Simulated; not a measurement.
Pt_B in zinc-blende BN: one set of geometries, relaxed with PBE, evaluated (PAW, plane waves to 420 eV, 500 eV under r2SCAN) with PBE, r2SCAN.

Cell and caveats: 64-site cell; 2×2×2 shifted k-points; start: the B site; no spin–orbit coupling; not converged in cell size; flagged in the runs: a doubtful potential alignment.

```csv
quantity,PBE,r2SCAN
host gap (eV),4.46,(withheld)
"neutral formation energy against alpha boron, fcc Pt (eV)",13.30,(withheld)
largest moment on one atom at charge 0 (μB),0.74,(withheld)
```

**Question.** Given the lower rungs, what does r2SCAN give?

**Answer.** 
- host gap (eV), r2SCAN: 4.99
- neutral formation energy against alpha boron, fcc Pt (eV), r2SCAN: 13.24
- largest moment on one atom at charge 0 (μB), r2SCAN: 0.79

The program is an electronic-structure code.
